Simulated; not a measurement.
# Response to strain in WSi2

Consider WSi$_{2}$ (space group I4/mmm, No. 139; a = 3.2289 Å, c = 7.8697 Å; relaxed with 0.1 eV smearing). Axes: x, y, z lie along a, b, c of the conventional cell.

Strains are applied to the cell and any free atomic positions relax; under biaxial strain the out-of-plane vector relaxes too; under stress the whole cell relaxes.

Method: PBE/PAW, spin-orbit coupling left out.

Notes on the quantities. pressure: mean of the normal stresses, compression positive.

```json
[
 {"variant": "base", "pressure": "0.0 GPa", "shortest interatomic distance": "4.922 bohr", "space group": "I4/mmm (No. 139)"},
 {"variant": "biaxial strain −3.84 %, plane normal [001], relaxed out of plane", "pressure": "14.7 GPa", "shortest interatomic distance": "4.854 bohr", "space group": "I4/mmm (No. 139)"},
 {"variant": "biaxial strain −0.74 %, plane normal [001], relaxed out of plane", "pressure": "2.5 GPa", "shortest interatomic distance": "4.942 bohr", "space group": "I4/mmm (No. 139)"},
 {"variant": "biaxial strain +0.51 %, plane normal [001], relaxed out of plane", "pressure": "-1.7 GPa", "shortest interatomic distance": "4.909 bohr", "space group": "I4/mmm (No. 139)"},
 {"variant": "biaxial strain +1.82 %, plane normal [001], relaxed out of plane", "pressure": "-5.6 GPa", "shortest interatomic distance": "4.880 bohr", "space group": "I4/mmm (No. 139)"},
 {"variant": "isotropic strain −1.42 %", "pressure": "…", "shortest interatomic distance": "4.872 bohr", "space group": "I4/mmm (No. 139)"},
 {"variant": "uniaxial strain ε_xx = +0.81 %", "pressure": "-1.7 GPa", "shortest interatomic distance": "4.919 bohr", "space group": "Immm (No. 71)"},
 {"variant": "uniaxial strain ε_yy = −0.13 %", "pressure": "0.3 GPa", "shortest interatomic distance": "4.922 bohr", "space group": "Immm (No. 71)"},
 {"variant": "tensor shear ε_xy = +0.62 %", "pressure": "0.0 GPa", "shortest interatomic distance": "4.922 bohr", "space group": "Fmmm (No. 69)"},
 {"variant": "uniaxial stress, 2 GPa tension along z", "pressure": "–", "shortest interatomic distance": "4.941 bohr", "space group": "I4/mmm (No. 139)"}
]
```

### Question
What belongs in the blanks?

### Answer

- isotropic strain −1.42 %, pressure: 10.3 GPa

Stability under load was not tested beyond the relaxation. All final runs are without spin polarisation.
